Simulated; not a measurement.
Start from InP in the zinc blende structure (space group F-43m, No. 216).

```
CELL_PARAMETERS angstrom
      0.00000     2.97968     2.97968
      2.97968     0.00000     2.97968
      2.97968     2.97968     0.00000
ATOMIC_POSITIONS crystal
  P  0.25000 0.25000 0.25000
  In 0.00000 0.00000 0.00000
```

Cartesian axes are those of the cell as printed.

The values are results of PBE (PAW; 420 eV plane waves; no spin-orbit coupling), not measurements.

Base values:

| Quantity | Value |
|---|---|
| Electron mass | 0.037 mₑ (at Γ) |
| Valley order | Γ 0.44 eV; L along ⟨111⟩ 1.38 eV; X along ⟨100⟩ 1.85 eV |
| Valence-band top at Γ | 0.00, 0.00, 0.00 eV |

The change: biaxial strain −4.16 %, plane normal [111], relaxed out of plane (Cartesian); in-plane vectors clamped, the third vector and the atoms free.

**Question.** Predict the new electron mass.

**Answer.** The electron mass becomes 0.052 mₑ (at Γ) (base: 0.037 mₑ (at Γ)).

**Question.** How does this affect the energy relative to the base?

**Answer.** The energy grows by 40 meV/atom.

**Question.** What does the calculation give for the valley order after the change?

**Answer.** The valley order (the lowest conduction-band minima on the path, energy above the VBM, named in the base's zone) becomes Γ 0.47 eV; L along [1-11] 1.14 eV; X along [100] 1.39 eV; L along [111] 1.95 eV (base: Γ 0.44 eV; L along ⟨111⟩ 1.38 eV; X along ⟨100⟩ 1.85 eV).

**Question.** What does the calculation give for the out-of-plane strain after the change?

**Answer.** The out-of-plane strain amounts to +2.48 %.

**Question.** How does this affect the valence-band top at Γ?

**Answer.** The valence-band top at Γ (three highest levels, from the VBM) becomes 0.00, 0.00, -0.52 eV (base: 0.00, 0.00, 0.00 eV).

The levels and masses belong to the bands next to the band gap. Effective masses come from finite differences of ±0.01 Å⁻¹. No phonon test of stability was made.
